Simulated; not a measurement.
# Effective masses and thermopower of SrO under load (space group I4/mmm)

```xyz
2
Lattice="0.0000 2.5039 2.5934 2.5039 0.0000 2.5934 2.5039 2.5039 0.0000" Properties=species:S:1:pos:R:3 pbc="T T T"
Sr     0.0000     0.0000     0.0000
O      2.5039     2.5039     2.5934
```

These are PBE, rigid bands (plane waves, PAW, scalar-relativistic) values and carry that method's errors. Condition of this run: biaxial stress in (001) of 5.4 GPa (compression positive) (the target of the relaxation). Geometry: cell and atoms relaxed with PBEsol, then loaded as said.

The band gap comes out as 3.21 eV and the electron conductivity mass (300 K, dilute) comes out as 0.58 (x), 0.58 (y), 0.41 (z) mₑ. The hole conductivity mass (300 K, dilute) comes out as 0.84 (x), 0.84 (y), 5.0 (z) mₑ and the effective density of states N_c (300 K) is 2.2e19 cm⁻³. The effective density of states N_v (300 K) is 2.6e20 cm⁻³, the density-of-states mass, electrons comes out as 0.92 mₑ and the density-of-states mass, holes is 4.7 mₑ. The Seebeck coefficient, n-type 1e19 cm⁻³, 300 K is -288 μV/K, the best n-type power factor at 300 K for τ = 10 fs (best axis; densities from 1e16 to 1e21 cm⁻³ tried, whether or not they can be reached) is 9.1 μW/(cm·K²) at 1e20 cm⁻³ and the Seebeck coefficient, p-type 1e19 cm⁻³, 300 K is 537 μV/K.

Rigid bands; masses and Seebeck coefficients take one relaxation time τ for all states and one kind of carrier; polarons and phonon drag are left out. Spin-orbit coupling is left out; where it splits the top of the valence band, N_v and the p-type Seebeck coefficient come out somewhat high without it. Geometry: cell and atoms relaxed with PBEsol.
